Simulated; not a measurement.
**Co₃Sn₂S₂ (space group R-3m, No. 166; ferromagnetic)**

```cif
data_Co3S2Sn2
_chemical_formula_sum 'Co3 Sn2 S2'
_space_group_name_H-M_alt 'P 1'
_space_group_IT_number 1
_cell_length_a 5.29527
_cell_length_b 5.29527
_cell_length_c 5.29527
_cell_angle_alpha 59.962
_cell_angle_beta 59.962
_cell_angle_gamma 59.962
loop_
_space_group_symop_operation_xyz
  'x, y, z'
loop_
_atom_site_label
_atom_site_type_symbol
_atom_site_fract_x
_atom_site_fract_y
_atom_site_fract_z
_atom_site_occupancy
Co1 Co 0.50000 0.00000 0.00000 1
Co2 Co 0.00000 0.50000 0.00000 1
Co3 Co 0.00000 0.00000 0.50000 1
Sn1 Sn 0.50000 0.50000 0.50000 1
Sn2 Sn 0.00000 0.00000 0.00000 1
S1 S 0.71826 0.71826 0.71826 1
S2 S 0.28174 0.28174 0.28174 1
```

Calculations: PBEsol (PAW, no spin-orbit coupling). k-mesh 11×11×11 (Γ-centred); smearing 0.05 eV (Fermi–Dirac).

```json
{
 "volume_per_atom": "14.99 Å³",
 "density": "7.57 g/cm³",
 "band_gap": "zero",
 "magnetic_state": "ferromagnetic",
 "total_energy": "-4135.915 eV/atom (σ→0; compares only within this code and set-up)"
}
```

The magnetic state is the one reached from the starting moments; lower states were not searched for. No symmetry-breaking start was tried, so stability is untested.
